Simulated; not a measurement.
```yaml
crystal:
  lattice:
    - [4.67462, 0.00000, 0.00000]
    - [-2.33731, 4.04834, 0.00000]
    - [0.00000, 0.00000, 38.19792]
  atoms:
    - { symbol: Mg, position: [0.33333, 0.66667, 0.99872] }
    - { symbol: Te, position: [0.33333, 0.66667, 0.07275] }
    - { symbol: Cd, position: [0.66667, 0.33333, 0.09813] }
    - { symbol: Te, position: [0.66667, 0.33333, 0.17325] }
    - { symbol: Cd, position: [0.33333, 0.66667, 0.19839] }
    - { symbol: Te, position: [0.33333, 0.66667, 0.27357] }
    - { symbol: Cd, position: [0.66667, 0.33333, 0.29873] }
    - { symbol: Te, position: [0.66667, 0.33333, 0.37391] }
    - { symbol: Cd, position: [0.33333, 0.66667, 0.39907] }
    - { symbol: Te, position: [0.33333, 0.66667, 0.47425] }
    - { symbol: Cd, position: [0.66667, 0.33333, 0.49941] }
    - { symbol: Te, position: [0.66667, 0.33333, 0.57459] }
    - { symbol: Cd, position: [0.33333, 0.66667, 0.59975] }
    - { symbol: Te, position: [0.33333, 0.66667, 0.67493] }
    - { symbol: Cd, position: [0.66667, 0.33333, 0.70010] }
    - { symbol: Te, position: [0.66667, 0.33333, 0.77528] }
    - { symbol: Cd, position: [0.33333, 0.66667, 0.80044] }
    - { symbol: Te, position: [0.33333, 0.66667, 0.87562] }
    - { symbol: Cd, position: [0.66667, 0.33333, 0.90092] }
    - { symbol: Te, position: [0.66667, 0.33333, 0.97603] }
```

Computed with PBE (plane waves to 420 eV, PAW). No spin–orbit coupling; with elements this heavy it can move edges by tenths of an eV. Its k-point mesh 6×6×1, Fermi–Dirac width 0.01 eV.

Question: This cell holds two materials in layers. Name them, and give its gap.

Answer: A (0001) superlattice of 1 layers of MgTe and 9 of CdTe (both in the wurtzite type), in-plane lattice that of CdTe; the cell holds Mg1Te10Cd9 (MgTe and CdTe held in this type, which need not be the stable form).
| Property | Result |
|---|---|
| strain of bulk MgTe held on this lattice, in plane and along the normal | +1.42 %, then -1.18 % |
| PBE gap of the superlattice over the mesh and listed points off it | 0.71 eV |
